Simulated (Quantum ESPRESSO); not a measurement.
**Several settings converged on Ru (P-3m1, 2 atoms in the cell)**

```
Ru
1.0
    1.35093    -2.33989     0.00000
    1.35093     2.33989     0.00000
    0.00000     0.00000     4.26716
Ru
2
Direct
  0.33333   0.66667   0.26172
  0.66667   0.33333   0.75000
```

Base method: PBE, SSSP 1.1.2 efficiency (PBE) pseudopotentials (plane waves; Quantum ESPRESSO).

Base settings: ecutwfc = 60 Ry; occupations = smearing; smearing = fermi-dirac; degauss = 0.0073499 Ry; potentials = {Ru: Ru_ONCV_PBE-1.0.oncvpsp.upf}; K_POINTS = automatic 10 10 6 0 0 0; conv_thr = 1e-11 Ry; mixing_beta = 0.5.

The count of work is k-points × plane waves × bands × iterations; it is no time. 

**The k-point mesh**

The second cell is the first with its lattice scaled by 0.98.

Only quantities that move along the ladder and can be compared are tabulated.

| K_POINTS | free energy less the last step's (meV/atom) | energy of the compressed cell less the first (meV/atom) | pressure (GPa) | largest difference of a force vector from the last step's (eV/Å) | count of work / last |
|---|---|---|---|---|---|
| automatic 2 2 2 0 0 0 | 1024.43 | 156.85 | 19.62 | 0.198 | 0.0093 |
| automatic 4 4 2 0 0 0 | -184.60 | 72.36 | 3.54 | 0.095 | 0.019 |
| automatic 6 6 4 0 0 0 | 26.89 | 98.65 | 8.27 | 0.130 | 0.056 |
| automatic 8 8 5 0 0 0 | -16.16 | 91.27 | 6.91 | 0.057 | 0.092 |
| automatic 10 10 6 0 0 0 | 7.17 | 94.65 | 7.53 | 0.048 | 0.15 |
| automatic 11 11 6 0 0 0 | 3.40 | 94.21 | 7.46 | 0.016 | 0.18 |
| automatic 20 20 11 0 0 0 | 0.00 | 93.91 | 7.39 | 0.000 | 1.0 |

Coarsest K_POINTS that holds the free energy within 5 meV/atom: not settled: the last two steps still differ by 3.4 meV/atom, over half the tolerance, so the ladder does not show it.

Coarsest K_POINTS that holds the pressure within 1 GPa of the last step, with all finer ones: automatic 6 6 4 0 0 0, at 0.056 of the last step's count of work; the step before is off by 3.9 GPa.

Coarsest K_POINTS that holds the forces within 0.02 eV/Å: not settled: the last two steps still differ by 0.016 eV/Å, over half the tolerance, so the ladder does not show it.

**The k-point mesh at a smearing width of 0.3 eV**

In this ladder: degauss = 0.02205 Ry.

Only quantities that move along the ladder and can be compared are tabulated.

```tsv
K_POINTS	free energy less the last step's (meV/atom)	pressure (GPa)	largest difference of a force vector from the last step's (eV/Å)	count of work / last
automatic 5 5 3 0 0 0	-3.53	9.02	0.025	0.022
automatic 7 7 4 0 0 0	1.84	10.02	0.023	0.051
automatic 10 10 6 0 0 0	1.16	9.84	0.007	0.13
automatic 15 15 9 0 0 0	-0.10	9.75	0.001	0.38
automatic 22 22 13 0 0 0	0.00	9.75	0.000	1.0
```

Coarsest K_POINTS that holds the free energy within 0.5 meV/atom of the last step, with all finer ones: automatic 15 15 9 0 0 0, at 0.38 of the last step's count of work; the step before is off by 1.2 meV/atom.

Coarsest K_POINTS that holds the forces within 0.005 eV/Å of the last step, with all finer ones: automatic 15 15 9 0 0 0, at 0.38 of the last step's count of work; the step before is off by 0.007 eV/Å.

Coarsest K_POINTS that holds the pressure within 0.2 GPa of the last step, with all finer ones: automatic 10 10 6 0 0 0, at 0.13 of the last step's count of work; the step before is off by 0.27 GPa.

**The number of bands**

The mesh stays at the base's, so the ladder's end is converged at best in this setting alone.

Only quantities that move along the ladder and can be compared are tabulated.

```csv
nbnd,free energy less the last step's (meV/atom),pressure (GPa),largest difference of a force vector from the last step's (eV/Å),count of work / last
17,89.53,8.76,0.165,0.53
18,0.00,7.54,0.000,0.45
20,0.00,7.53,0.000,0.42
26,0.00,7.54,0.000,0.54
48,0.00,7.54,0.000,1.0
```

Coarsest nbnd that holds the forces within 0.02 eV/Å of the last step, with all finer ones: 18; the step before is off by 0.17 eV/Å.

Coarsest nbnd that holds the free energy within 5 meV/atom of the last step, with all finer ones: 18; the step before is off by 90 meV/atom.

Coarsest nbnd that holds the pressure within 0.1 GPa of the last step, with all finer ones: 18; the step before is off by 1.2 GPa.

On the base run: the starting cell has typed, rounded lattice constants, without a prior relaxation at this level. Its lattice was rescaled by up to half a per cent. One atom was moved a little off its site on purpose. Spin polarisation is off. In the base run, with a pressure of about 8 GPa the cell is away from its equilibrium volume at this level.

Left out of this page: 1 run of the series failed or unconverged.
